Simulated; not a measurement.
# fcc Pt (1 1 1) on wurtzite ZnO (0 0 1) (film strained to the substrate, faces as cut)

A periodic stack without vacuum, fcc Pt (1 1 1) on wurtzite ZnO (0 0 1) (film strained to the substrate, faces as cut): substrate slab Zn18O18, film Pt16, surface cells [[1, 2], [-2, -1]] and [[0, 2], [-2, 0]], film strained by +1.2 and +1.2 %, faces Zn/O and Pt/Pt as cut (like faces can put a slab off its formula).

The start was prepared with a machine-learned potential, and the result is one local minimum, with the in-plane cell held and forces under 0.04 eV/Å; the film can end far from its bulk form.

All values below come from PBE (plane waves to 420 eV, PAW). Scalar-relativistic, without spin–orbit coupling; the runs are not spin-polarised; PBE gaps are too small against experiment. Its k-point mesh 5×5×1, Fermi–Dirac width 0.05 eV.

The interface area comes out as 27.9 Å² and the period comes out as 25.77 Å. The gaps along the normal between the outermost atoms at the two interfaces are 0.93 Å (O/Pt, where one Pt atom of the four in its layer has sunk towards the oxide and sets this value) and 1.90 Å (Pt/Zn), and the Pt–Zn contacts across the interfaces within 1.22 times the sum of covalent radii is 9, mean 2.61 Å. The O–Pt contacts across the interfaces within 1.22 times the sum of covalent radii is 6, mean 2.06 Å.

```
CELL_PARAMETERS angstrom
      5.68025    -0.00004     0.00281
     -2.84011     4.91917     0.02882
      0.48249     0.16049    25.77408
ATOMIC_POSITIONS crystal
  Zn 0.38666 0.39204 0.03915
  Zn 0.06326 0.74949 0.03927
  Zn 0.65183 0.94256 0.03781
  Zn 0.68948 0.68791 0.14212
  Zn 0.35800 0.02371 0.14112
  Zn 0.01699 0.35190 0.13872
  O  0.35943 0.35836 0.11479
  O  0.02627 0.69384 0.11461
  O  0.68718 0.01595 0.11280
  O  0.67748 0.68224 0.21830
  O  0.34482 0.01613 0.21763
  O  0.00947 0.34806 0.21605
  Zn 0.33811 0.34660 0.24365
  Zn 0.00863 0.67904 0.24366
  Zn 0.67550 0.01561 0.24399
  Zn 0.66164 0.67335 0.34666
  Zn 0.32800 0.00705 0.34675
  Zn 0.99489 0.34034 0.34702
  O  0.33069 0.34190 0.32060
  O  0.99834 0.67492 0.32060
  O  0.66500 0.00907 0.32082
  O  0.65336 0.66886 0.42378
  O  0.31956 0.00235 0.42382
  O  0.98612 0.33526 0.42401
  Zn 0.31678 0.33418 0.44985
  Zn 0.98355 0.66726 0.44981
  Zn 0.64926 0.99995 0.44987
  Zn 0.64365 0.66084 0.55249
  Zn 0.30492 0.99896 0.55285
  Zn 0.96708 0.32257 0.55276
  O  0.30933 0.33145 0.52698
  O  0.97787 0.66233 0.52704
  O  0.63996 0.99411 0.52702
  O  0.63433 0.66559 0.62837
  O  0.30676 0.98093 0.62851
  O  0.99063 0.33157 0.62835
  Pt 0.81207 0.65165 0.69612
  Pt 0.30463 0.65606 0.66471
  Pt 0.78961 0.14492 0.69626
  Pt 0.30538 0.16710 0.69660
  Pt 0.46323 0.97843 0.78074
  Pt 0.96241 0.98477 0.78310
  Pt 0.45546 0.48462 0.78089
  Pt 0.96796 0.49234 0.78047
  Pt 0.12398 0.31737 0.86929
  Pt 0.61442 0.31605 0.86949
  Pt 0.11590 0.80875 0.87068
  Pt 0.61732 0.81235 0.86963
  Pt 0.75793 0.63493 0.96405
  Pt 0.27554 0.63542 0.96394
  Pt 0.78256 0.15706 0.95338
  Pt 0.26249 0.11857 0.96069
```
